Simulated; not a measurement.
# Polytypes of Ge

Each stacking of close-packed layers was relaxed in full (another structure type may lie lower); h and c name layers with hexagonal and cubic neighbours, and n counts the layers along c. The k-point meshes leave errors of the order of half a meV per atom in these differences.

The numbers are results of PBE (plane waves to 420 eV, PAW), not measurements. Scalar-relativistic, without spin–orbit coupling; PBE gaps are too small against experiment.

| polytype (h, c layers) | hexagonality (%) | space group | a (Å) | c/(n a) | E − E(3C), PBE (meV/atom) | PBE gap (eV) | HSE06 gap (eV) |
|---|---|---|---|---|---|---|---|
| 18R (hcccch) | 33 | R-3m | 4.069 | 0.8189 | +5.7 | – | – |
| 15R (hcchc) | 40 | R-3m | 4.067 | 0.8196 | +6.6 | – | – |
| 12R (hcch) | 50 | R-3m | 4.066 | 0.8202 | +8.6 | 0.00 | – |
| 7H (hccchhh) | 57 | P-3m1 | 4.064 | 0.8212 | +10.0 | – | – |
| 6H (hchhhc) | 67 | P-6m2 | 4.063 | 0.8219 | +11.5 | 0.00 | – |
| 9R (hch) | 67 | R-3m | 4.063 | 0.8218 | +11.5 | 0.00 | – |
| 8H (hchhhhhc) | 75 | P-6m2 | 4.061 | 0.8226 | … | – | – |

Q: Complete the blanks.

A: 
- 8H (hchhhhhc), E − E(3C), PBE (meV/atom): +13.0
